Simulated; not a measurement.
Start of a relaxation of (GaAs)2/(InP)1 zinc blende (111) superlattice on InP:

```xyz
6
Lattice="4.2144 0.0000 0.0000 -2.1072 3.6497 0.0000 0.0000 0.0000 9.9108" Properties=species:S:1:pos:R:3 pbc="T T T"
Ga     0.0000     0.0000     0.0000
As     0.0000     0.0000     2.4262
Ga     0.0000     2.4332     3.2349
As     0.0000     2.4332     5.6611
In     2.1072     1.2166     6.4955
P      2.1072     1.2166     9.0763
```

Method: PBE (plane waves to 420 eV, PAW). No spin–orbit coupling. Its k-point mesh 9×9×3, Fermi–Dirac width 0.01 eV.

Held fixed: cell quantities a, b, angles; free forces relaxed under 0.02 eV/Å.

### Question
What does it relax into, and how much energy is released?

### Answer
The energy falls by 0.122 eV, and the end has space group P3m1, which the start had and the run cannot lower.

```xyz
6
Lattice="4.2144 0.0000 0.0000 -2.1072 3.6497 0.0000 0.0000 0.0000 10.0078" Properties=species:S:1:pos:R:3 pbc="T T T"
Ga     0.0000     0.0000    -0.0642
As     0.0000     0.0000     2.4275
Ga     0.0000     2.4332     3.2012
As     0.0000     2.4332     5.6798
In     2.1072     1.2166     6.6647
P      2.1072     1.2166     9.2483
```
